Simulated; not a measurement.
```
CELL_PARAMETERS angstrom
      0.07177     2.32940     2.22660
      2.32940     0.07177     2.22660
      2.40117     2.40117     0.00000
ATOMIC_POSITIONS crystal
  B  0.00249 0.00249 0.99751
  P  0.24751 0.24751 0.25249
```

Calculation: r2SCAN with spin-orbit coupling, rigid bands (plane waves, PAW). Condition of this run: uniaxial stress along [110] of -20 GPa (compression positive) (the target of the relaxation). How the cell was made: cell and atoms relaxed with PBEsol, then loaded as said.

Problem. What conductivity effective mass do dilute holes have at 300 K?

Solution. 0.26 (x), 0.26 (y), 0.40 (z) mₑ.

Problem. What conductivity effective mass do dilute electrons have at 300 K?

Solution. 0.25 (x), 0.25 (y), 2.3 (z) mₑ.

Problem. And the band gap?

Solution. 0.49 eV at this level; semilocal functionals usually fall short of the measured gap.

Rigid bands, one relaxation time for all states, no polarons. The masses come from the diagonal elements of the conductivity tensor along the Cartesian axes. Under this stress the tensor also has an xy element, so equal x and y values don't mean an isotropic plane: the principal axes are [110], [1-10] and z. Geometry: cell and atoms relaxed with PBEsol.
